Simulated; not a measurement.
## polar orthorhombic HfO2 (1 0 0) on alpha cristobalite (0 0 1), 1 Ti on Hf sites at each interface (film strained to the substrate, started from cuts of the bulks and a machine-learned relaxation; slabs Si8O16 and Hf10Ti2O24, both stoichiometric)

A periodic stack without vacuum, polar orthorhombic HfO2 (1 0 0) on alpha cristobalite (0 0 1), 1 Ti on Hf sites at each interface (film strained to the substrate, started from cuts of the bulks and a machine-learned relaxation; slabs Si8O16 and Hf10Ti2O24, both stoichiometric): substrate slab Si8O16, film Hf10Ti2O24, surface cells [[0, 1], [-1, 0]] and [[0, 1], [-1, 0]], film strained by -0.4 and +0.3 %, outermost planes O/O and Hf/Hf as cut, which need not be the usual terminations.

The start was prepared with a machine-learned potential, and the result is one local minimum, with the in-plane cell held and forces under 0.04 eV/Å; the film can end far from its bulk form.

Levels used, each named beside its values: PBE (plane waves to 420 eV, PAW); HSE06 (plane waves to 420 eV, PAW). Geometries and values that name no level are of the first. No spin–orbit coupling; PBE gaps are too small against experiment. Its k-point mesh 5×5×1, Fermi–Dirac width 0.05 eV. HSE06 ran on meshes of its own (4×4×3, 3×3×3); its edges and gaps are taken over the mesh and over extra points off it, mostly where PBE has its edges.

* **interface area**: 25.8 Å²
* **period**: 31.17 Å
* **heights between the nearest atoms of the two slabs at the two interfaces**: 1.26 and 1.30 Å
* **Si–Ti contacts across the interfaces within 1.22 times the sum of covalent radii**: 4, mean 3.13 Å
* **O–Si contacts across the interfaces within 1.22 times the sum of covalent radii**: 2, mean 1.65 Å
* **O–Ti contacts across the interfaces within 1.22 times the sum of covalent radii**: 2, mean 1.85 Å
* **PBE gap of the stack on the mesh, by band count**: 3.53 eV
* **Fermi level over the substrate's valence edge (PBE)**: +1.90 eV (the stack has a gap, so where the level lies within it is a matter of the numerics, not a pinning by the interfaces)
* **valence offset, film less substrate (PBE)**: +0.79 eV
* **conduction offset (PBE)**: -0.35 eV
* **valence offset, film less substrate (HSE06 edges on the PBE line-up)**: +1.02 eV
* **conduction offset (HSE06 edges on the PBE line-up)**: -0.25 eV
* **spin-polarised check at this geometry**: falls back to no moment

```yaml
crystal:
  lattice:
    - [5.08023, 0.00533, 0.18815]
    - [0.00755, 5.06881, -0.39652]
    - [3.34647, -1.29919, 31.51293]
  atoms:
    - { symbol: Si, position: [0.10016, 0.11775, 0.14740] }
    - { symbol: Si, position: [0.83411, 0.60739, 0.03449] }
    - { symbol: Si, position: [0.65141, 0.13651, 0.08943] }
    - { symbol: Si, position: [0.11897, 0.66058, 0.20546] }
    - { symbol: O, position: [0.05208, 0.36346, 0.18547] }
    - { symbol: O, position: [0.34297, 0.17749, 0.11088] }
    - { symbol: O, position: [0.74722, 0.40479, 0.06949] }
    - { symbol: O, position: [0.82985, 0.07339, 0.12574] }
    - { symbol: O, position: [0.15589, 0.64189, 0.02943] }
    - { symbol: O, position: [0.16621, 0.85009, 0.16737] }
    - { symbol: O, position: [0.38960, 0.64727, 0.22694] }
    - { symbol: O, position: [0.67631, 0.89165, 0.05070] }
    - { symbol: Si, position: [0.89342, 0.28393, 0.37945] }
    - { symbol: Si, position: [0.56735, 0.76150, 0.26352] }
    - { symbol: Si, position: [0.44479, 0.30424, 0.32154] }
    - { symbol: Si, position: [0.97515, 0.81381, 0.43448] }
    - { symbol: O, position: [0.85154, 0.52720, 0.41838] }
    - { symbol: O, position: [0.13570, 0.34713, 0.34301] }
    - { symbol: O, position: [0.54612, 0.57242, 0.30166] }
    - { symbol: O, position: [0.62231, 0.24496, 0.35812] }
    - { symbol: O, position: [0.87619, 0.77427, 0.24201] }
    - { symbol: O, position: [0.95325, 0.01354, 0.39889] }
    - { symbol: O, position: [0.28742, 0.78138, 0.44020] }
    - { symbol: O, position: [0.46574, 0.05899, 0.28333] }
    - { symbol: Hf, position: [0.31319, 0.39053, 0.56569] }
    - { symbol: Hf, position: [0.72780, 0.36589, 0.63777] }
    - { symbol: Hf, position: [0.88922, 0.86059, 0.55066] }
    - { symbol: Ti, position: [0.41676, 0.77146, 0.49158] }
    - { symbol: O, position: [0.07107, 0.14341, 0.61090] }
    - { symbol: O, position: [0.63561, 0.16287, 0.57655] }
    - { symbol: O, position: [0.78759, 0.91151, 0.48078] }
    - { symbol: O, position: [0.23576, 0.05094, 0.52470] }
    - { symbol: O, position: [0.59928, 0.61326, 0.53490] }
    - { symbol: O, position: [0.15378, 0.55255, 0.51471] }
    - { symbol: O, position: [0.98366, 0.64045, 0.59731] }
    - { symbol: O, position: [0.43701, 0.59610, 0.62153] }
    - { symbol: Hf, position: [0.03673, 0.50149, 0.74137] }
    - { symbol: Hf, position: [0.46718, 0.54608, 0.81536] }
    - { symbol: Hf, position: [0.57912, 0.98060, 0.72575] }
    - { symbol: Hf, position: [0.16166, 0.87182, 0.65281] }
    - { symbol: O, position: [0.82036, 0.30449, 0.79580] }
    - { symbol: O, position: [0.35465, 0.28564, 0.75956] }
    - { symbol: O, position: [0.47839, 0.11602, 0.66732] }
    - { symbol: O, position: [0.92631, 0.17211, 0.70161] }
    - { symbol: O, position: [0.29884, 0.72582, 0.70707] }
    - { symbol: O, position: [0.84546, 0.66018, 0.68166] }
    - { symbol: O, position: [0.71748, 0.74768, 0.76618] }
    - { symbol: O, position: [0.19110, 0.76161, 0.79216] }
    - { symbol: Hf, position: [0.95027, 0.59453, 0.92092] }
    - { symbol: Ti, position: [0.37835, 0.67721, 0.97897] }
    - { symbol: Hf, position: [0.42162, 0.05240, 0.90398] }
    - { symbol: Hf, position: [0.97191, 0.05017, 0.83161] }
    - { symbol: O, position: [0.73331, 0.51616, 0.98770] }
    - { symbol: O, position: [0.27071, 0.40375, 0.94183] }
    - { symbol: O, position: [0.29445, 0.26056, 0.85175] }
    - { symbol: O, position: [0.77702, 0.27955, 0.89090] }
    - { symbol: O, position: [0.16102, 0.78847, 0.87515] }
    - { symbol: O, position: [0.66432, 0.81598, 0.85245] }
    - { symbol: O, position: [0.64596, 0.85255, 0.93921] }
    - { symbol: O, position: [0.16363, 0.90175, 0.95721] }
```
